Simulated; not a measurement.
# One base run on the (101) slab of CuI (cut from a parent of space group no. 216; 16 atoms in the cell) and variants with one to three settings moved

```xyz
16
Lattice="5.9108 0.0000 0.0000 0.0000 8.3592 0.0000 0.0000 0.0000 20.4170" Properties=species:S:1:pos:R:3 pbc="T T T"
Cu     0.0000     5.2245     9.1390
Cu     2.9554     3.1347     7.0000
Cu     0.0000     1.0449     9.1390
Cu     2.9554     7.3143     7.0000
Cu     0.0000     1.0449    13.4170
Cu     2.9554     7.3143    11.2780
Cu     0.0000     5.2245    13.4170
Cu     2.9554     3.1347    11.2780
I      1.4777     3.1347     9.1390
I      4.4331     1.0449     7.0000
I      1.4777     7.3143     9.1390
I      4.4331     5.2245     7.0000
I      1.4777     7.3143    13.4170
I      4.4331     5.2245    11.2780
I      1.4777     3.1347    13.4170
I      4.4331     1.0449    11.2780
```

Base run A: the program with PBE, PAW files, self-consistent single point.

Its settings: basis.ecutwfc = 30.9 Ry; kpoints.mp_grid.grid = 3 2 1; hamiltonian.xc = pbe; hamiltonian.pseudopotentials = {kind: paw} (the program's default PAW files); scf.occupations.method = gaussian; scf.occupations.width = 0.0147 Ry; efield.axis = 3; efield.dipole_correction = true.

The starting cell has typed, rounded lattice constants, without a prior relaxation at this level. The slab is cut from that crystal, and its faces are unrelaxed. Its lattice was rescaled in the plane by a random factor within 2.5 % of one. Spin-orbit coupling is off. Spin polarisation is off, though cut faces can carry moments; a gap of a slab can lie between surface states.

ΔF is the free energy per atom less that of run A. A dash stands where there is no value to compare (another energy zero or no entropy term, no result, no spin, no clean gap, or a mesh too coarse for one). Total energies depend on the potentials, the functional and any Hubbard or dispersion term, so they are compared only between runs that share all of them.

These are the values that this program gave, and no reference: magnetic slabs can end in a higher state.

Run A gave: largest force (eV/Å) 0.707; gap on the mesh (eV) 1.154; k-points 4.

Runs:
- B: parallel starting moments; magnetization.spin_polarized: default → true
- C: hamiltonian.dispersion: default → d3bjatm [PBE-D3BJ-ATM]
- D: kpoints.mp_grid.grid: 3 2 1 → 1 1 1
- E: vacuum of 12 angstrom (first run: 14 Å)
- F: scf.occupations.width: 0.0147 Ry → 0.022 Ry
- G: vacuum of 12 angstrom (first run: 14 Å); efield.axis: 3 → default; efield.dipole_correction: true → default
- H: scf.mixing.algorithm: default (the program chose MSR1) → anderson; scf.mixing.ndim: default → 12
- I: scf.algorithm: default → direct_min
- J: scf.mixing.algorithm: default (the program chose MSR1) → anderson; scf.mixing.beta: default → 0.9

Question: What does run C change against A?

Answer: The largest force goes from 0.707 to 0.778 eV/Å and the gap on the mesh stays at 1.154 eV.

```
run  ΔF (meV/atom)  largest force (eV/Å)  gap on the mesh (eV)  k-points
---  -------------  --------------------  --------------------  --------
A             0.00                 0.707                 1.154         4
B             0.00                 0.707                     –         4
C                –                 0.778                 1.154         4
D             78.5                 0.696                     –         1
E             0.01                 0.707                 1.153         4
F            -0.01                 0.707                     –         4
G             0.01                 0.707                 1.153         4
H             0.00                 0.707                 1.154         4
I             0.00                 0.707                 1.154         4
J             0.00                 0.707                 1.154         4
```

Keys are those of the program.
